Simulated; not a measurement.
Do energy and pressure agree? Two volumes of TiC (I4mm, 2 atoms in the cell)

```xyz
2
Lattice="0.0000 2.1585 2.1585 2.1585 0.0000 2.1585 2.1585 2.1585 0.0000" Properties=species:S:1:pos:R:3 pbc="T T T"
Ti     0.0000     0.0000     0.0500
C      2.1585     2.1585     2.1585
```

Method: PBE, PAW files (plane waves).

Settings: basis.ecutwfc = 1010 eV; kpoints.mp_grid.grid = 13 13 13; hamiltonian.xc = pbe; hamiltonian.pseudopotentials = {kind: paw} (the program's default PAW files); scf.occupations.method = fermi_dirac; scf.occupations.width = 0.1 eV. This cutoff ends a ladder whose last two steps agree within 1 meV/atom.

The second cell is the first with its lattice scaled by 0.98, at the same fractional positions.

The starting cell has typed, rounded lattice constants, without a prior relaxation at this level. Its lattice was rescaled by up to half a per cent. One atom was moved a little off its site on purpose. Spin polarisation is off. The program's pressure includes its estimate of the finite-basis (Pulay) stress.

| cell | volume (Å³/atom) | pressure (GPa) | F less the first cell's (meV/atom) |
|---|---|---|---|
| first | 10.0568 | 3.03 | 0.00 |
| second | 9.4654 | 20.96 | ? |

Problem. Estimate the energy of the second cell from the pressures, and the bulk modulus between the two volumes.

Solution. With P = −dF/dV, the trapezoid gives ΔF ≈ −(P₁ + P₂)/2 · ΔV = −(11.995 GPa) · (-0.5914 Å³) = 44.28 meV/atom (1 eV/Å³ = 160.22 GPa). The modulus at fixed fractional positions is B = −ΔP/Δln V = 296 GPa, a mean over the interval; zero pressure lies outside it, so this is not the modulus at equilibrium. P(V) is curved, so the trapezoid lies high by about |ΔV|³·B·(1 + B′)/(12·V̄²) = 1.67 meV/atom for an assumed B′ = 4, which leaves 42.61 meV/atom. The runs gave 42.66 meV/atom, a miss of 0.05 meV/atom. Cases were kept where this miss is small, so the page shows the method and is no test of it.

Left out of this page: 15 runs of the series outside the window shown, repeating another row's setting, or not comparable.

Keys are those of the program.
